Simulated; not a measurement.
Electronic density of states of amorphous Si$_{46}$Ge$_{12}$H$_{8}$, density 2.40 g/cm³, on a 2×2×2 Γ-centred mesh with a Gaussian width of 0.1 eV; energies count from the Fermi level. Cell and mesh are small, so fine structure isn't converged. Calculation: PBE, scalar-relativistic without spin-orbit coupling (plane waves to 420 eV, PAW). Sampling: a 2×2×2 Γ-centred mesh; Fermi-Dirac width 0.05 eV; no spin polarisation. The levels at the Fermi energy are partly filled. A closed spacing in one fast-quenched cell at PBE doesn't show the material to be a metal.

A CHGNet melt-quench gave the starting glass, which DFT then relaxed. The hot cell started wider than the set density and was brought back towards it in steps. It is the lowest in DFT energy of 4 quenches. It is a model cell: composition and starting density were chosen by hand, and all elements were melted together. No dispersion term was used. A short ab initio anneal came between quench and relaxation. Its density started from a set value of 2.22 and ended at 2.40 g/cm³. Cooling (nominally 220 K/ps over its main leg) ran many orders faster than in experiment, which tends to leave more defects and strain. A cell of this size samples the disorder only roughly. The volume was free in the relaxation, at fixed shape. Stress components on the final sampling reach 0.5 GPa. On a 2×2×2 Γ-centred mesh force components of up to 0.21 eV/Å stay, since the relaxation ran on one k-point at (1/4, 1/4, 1/4).

(E - EF (eV), states/(eV atom)): (-12.00, 0.10); (-11.90, 0.15); (-11.80, 0.08); (-11.70, 0.09); (-11.60, 0.10); (-11.50, 0.09); (-11.40, 0.12); (-11.30, 0.15); (-11.20, 0.18); (-11.10, 0.15); (-11.00, 0.12); (-10.90, 0.17); (-10.80, 0.20); (-10.70, 0.16); (-10.60, 0.19); (-10.50, 0.20); (-10.40, 0.17); (-10.30, 0.20); (-10.20, 0.25); (-10.10, 0.27); (-10.00, 0.30); (-9.90, 0.29); (-9.80, 0.25); (-9.70, 0.26); (-9.60, 0.24); (-9.50, 0.25); (-9.40, 0.25); (-9.30, 0.26); (-9.20, 0.25); (-9.10, 0.24); (-9.00, 0.25); (-8.90, 0.28); (-8.80, 0.29); (-8.70, 0.26); (-8.60, 0.23); (-8.50, 0.26); (-8.40, 0.26); (-8.30, 0.26); (-8.20, 0.26); (-8.10, 0.27); (-8.00, 0.25); (-7.90, 0.26); (-7.80, 0.31); (-7.70, 0.30); (-7.60, 0.32); (-7.50, 0.24); (-7.40, 0.19); (-7.30, 0.19); (-7.20, 0.17); (-7.10, 0.19); (-7.00, 0.24); (-6.90, 0.22); (-6.80, 0.22); (-6.70, 0.23); (-6.60, 0.27); (-6.50, 0.31); (-6.40, 0.25); (-6.30, 0.21); (-6.20, 0.23); (-6.10, 0.20); (-6.00, 0.22); (-5.90, 0.26); (-5.80, 0.28); (-5.70, 0.28); (-5.60, 0.26); (-5.50, 0.22); (-5.40, 0.21); (-5.30, 0.25); (-5.20, 0.27); (-5.10, 0.26); (-5.00, 0.31); (-4.90, 0.35); (-4.80, 0.25); (-4.70, 0.21); (-4.60, 0.26); (-4.50, 0.26); (-4.40, 0.24); (-4.30, 0.30); (-4.20, 0.33); (-4.10, 0.38); (-4.00, 0.38); (-3.90, 0.39); (-3.80, 0.37); (-3.70, 0.36); (-3.60, 0.43); (-3.50, 0.47); (-3.40, 0.46); (-3.30, 0.42); (-3.20, 0.40); (-3.10, 0.39); (-3.00, 0.45); (-2.90, 0.48); (-2.80, 0.47); (-2.70, 0.47); (-2.60, 0.52); (-2.50, 0.52); (-2.40, 0.53); (-2.30, 0.54); (-2.20, 0.54); (-2.10, 0.56); (-2.00, 0.59); (-1.90, 0.59); (-1.80, 0.55); (-1.70, 0.51); (-1.60, 0.48); (-1.50, 0.51); (-1.40, 0.53); (-1.30, 0.52); (-1.20, 0.50); (-1.10, 0.55); (-1.00, 0.52); (-0.90, 0.48); (-0.80, 0.43); (-0.70, 0.33); (-0.60, 0.28); (-0.50, 0.27); (-0.40, 0.21); (-0.30, 0.18); (-0.20, 0.15); (-0.10, 0.10); (0.00, 0.14); (0.10, 0.15); (0.20, 0.12); (0.30, 0.14); (0.40, 0.16); (0.50, 0.19); (0.60, 0.22); (0.70, 0.19); (0.80, 0.18); (0.90, 0.28); (1.00, 0.35); (1.10, 0.38); (1.20, 0.36); (1.30, 0.33); (1.40, 0.36); (1.50, 0.40); (1.60, 0.40); (1.70, 0.40); (1.80, 0.48); (1.90, 0.50); (2.00, 0.54); (2.10, 0.58); (2.20, 0.55); (2.30, 0.56)
